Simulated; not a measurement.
Take Te (space group P3_121, No. 152; a = 4.317 Å, c = 5.957 Å; made of chains) as the base.

Computed with PBEsol (PAW, spin-orbit coupling left out).

For the base:

The lattice parameter a is 4.317 Å.

It is then changed as follows: a hydrostatic pressure of 4.5 GPa.

Q: How does this affect the lattice parameter a?

A: The lattice parameter a shrinks by 0.213 Å, from 4.317 Å to 4.104 Å.

The mesh was chosen for an insulator and is coarse for the gapless case. Load acts through the strain it causes; cell and atoms are relaxed under it. The trigonal chain structure is kept under load, though real tellurium changes to another phase at about this pressure. Whether these cells are dynamically stable was not tested. No dispersion term is included in the PBEsol runs.
